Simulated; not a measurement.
A bare Rh wire along [110], 7 atoms a period, relaxed period 2.595 Å, atoms relaxed at each strain.

```csv
strain,energy (meV a period),axial force (nN)
-0.015,+21.6,-1.80
+0.015,+21.9,+1.81
```

Level of theory: PBE (plane waves to 420 eV, PAW). Mesh 1×1×24. No spin polarisation, so a magnetic state wasn't tested. Periodic along z alone, with about 11 Å of vacuum beside it. An idealised model, cut from the bulk lattice. Only distortions within the start's symmetry and period were free. Buckling under compression is shut out by symmetry and the short period. Energies are free energies at a Fermi–Dirac width of 0.05 eV, from the unstrained cell.

Largest distance between nuclei across the axis 5.1 Å.

Problem. Work out the axial stiffness dF/dε in two ways, and what it means for a modulus.

Solution. From the forces: (+1.81 − (-1.80))/0.030 = 120 nN. From the energies: (E₊ + E₋)/(ε² c) = 0.0435 eV/(0.015² × 2.595 Å) = 74.5 eV/Å = 119 nN. The two agree to within 1 %. A modulus needs an area, which is a convention at this size: a disc as wide as the nuclei (5.1 Å) gives 587 GPa, one 2.5 Å wider 265 GPa.
